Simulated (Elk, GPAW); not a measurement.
**Code comparison for PrAl3 (P6_3/mmc, 8 atoms in the cell)**

Self-consistent single point.

```
CELL_PARAMETERS angstrom
      6.56691     0.00000     0.00000
     -3.28346     5.68711     0.00000
      0.00000     0.00000     4.60482
ATOMIC_POSITIONS crystal
  Pr 0.66667 0.33333 0.75000
  Pr 0.33333 0.66667 0.25000
  Al 0.13806 0.27613 0.75000
  Al 0.86194 0.72387 0.25000
  Al 0.86194 0.13806 0.25000
  Al 0.13806 0.86194 0.75000
  Al 0.72387 0.86194 0.75000
  Al 0.27613 0.13806 0.25000
```
Moments meant for the start (each program seeds them in its own way; μB, in the order of the atoms Pr Pr Al Al Al Al Al Al): 2.0 2.0 0.0 0.0 0.0 0.0 0.0 0.0.

All programs got the same cell, k-point mesh and kind of occupations, and the same starting moments (in GPAW's words: spinpol = true; kpts = 4 4 5; mesh shift (steps) = 0 0 0; occupations.name = fermi-dirac; occupations.width = 0.1 eV); potentials, basis and cutoffs are each program's usual ones.

```tsv
code	model	size of the net moment (μB/atom)	k-points	cutoff
GPAW	LDA (Perdew-Wang 92), GPAW PAW datasets LDA (gpaw-data 1.0.1)	0.00	12	850 eV
Elk	LDA (PW92), all-electron FP-LAPW, Elk's shipped species files, LAPW+lo basis	0.54	18	rgkmax 7.5
```

The net moments differ, which can mean other magnetic states; other values may part for that reason too.

The spread over the programs that give each value: size of the net moment within 0.54 μB/atom.

The starting cell comes from a database of computed structures (which also holds hypothetical and non-ambient phases and stackings), without a prior relaxation at this level. On GPAW's run: Spin-orbit coupling is off. The starting moments vanished: the run ended non-magnetic, which need not be the lowest state. The f electrons are in the valence without U or exact exchange, which can misplace them near the Fermi level. Spin-orbit terms, which matter for f shells, are left out. With a pressure of about -5 GPa the cell is away from its equilibrium volume at this level.

Task: Why do the programs differ, and what cannot be compared?

Result: The runs ended in different magnetic states: GPAW's lost its starting moments and became non-magnetic, while Elk's kept a ferromagnetic moment on Pr. The difference in net moment is thus one between two self-consistent solutions, not a measure of the potentials or basis sets, and these runs do not show which state is lower within either program. The zero of total energies and Fermi levels follows the potentials and each program's conventions, so they are not compared here. Elk treats all electrons, but the usual bases taken here (sphere radii, linearisation, local orbitals, empty states) were not tested for convergence, so the values are no reference for the others. Site moments depend on each program's spheres or projections; the total moment of the cell does not. The programs reduce the same mesh by symmetry to different extents, which changes the work and not the result.

Left out of this page: unnamed code (with a known weakness of the program); Quantum ESPRESSO and FLEUR (stopped by limits of time or memory).

Keys are those of the unnamed code.
